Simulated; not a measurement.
Functionals compared on Cl on the 1x1 (100) surface of monoclinic ZrO2 (cut with top plane 2 O), one in a 1x1 cell, started at the site 'hollow O-O-O over O at depth 6.9 Å', in the program (plane waves, PAW). The structure was relaxed with PBE; the other rows are single points on it, each with its references at the same level. Cutoff 420 eV (500 eV for r2SCAN). The points keep PBE's geometry, so the relaxation of a polaron and the settling of charge on one site are left out.

Host crystal: monoclinic ZrO2, with a band gap (PBE, scalar-relativistic without spin-orbit coupling).

Model: 25-atom slab, 9.4 Å thick at the start under the adsorbate (thin: gaps and levels are the slab's own), 4x4x1 mesh, Fermi-Dirac 0.01 eV, dipole correction, 12 atoms held, the rest relaxed; no symmetry held; spin-polarised, ending with about 1.0 μB a cell; orders that need a larger cell were not tried, no spin-orbit, no U, no dispersion correction. At the end it is bonded to Zr. In PBE it is, or lies within 0.03 eV of, the lowest of the starts that converged. These notes are the PBE run's. RPBE: The program's check for a lower electronic state was not made. r2SCAN: The program's check for a lower electronic state was not made. Adsorption energies are against ½ Cl2(g). A negative adsorption energy means that the adsorbate is more stable on the surface than in its reference.

| functional | adsorption energy (eV) | gap of the slab on its k-mesh (eV) | highest filled level below the top vacuum level (eV) | magnetic moment of the cell (μB) | rough cost of the single point |
|---|---|---|---|---|---|
| PBE | 0.11 | 0.63 | 7.69 | 1.00 | – |
| RPBE | 0.27 | 0.66 | 7.60 | 1.00 | very roughly 5 core-minutes |
| r2SCAN | -0.11 | 1.05 | 8.05 | 1.00 | around 10 core-minutes (rough) |

The program is an electronic-structure code.
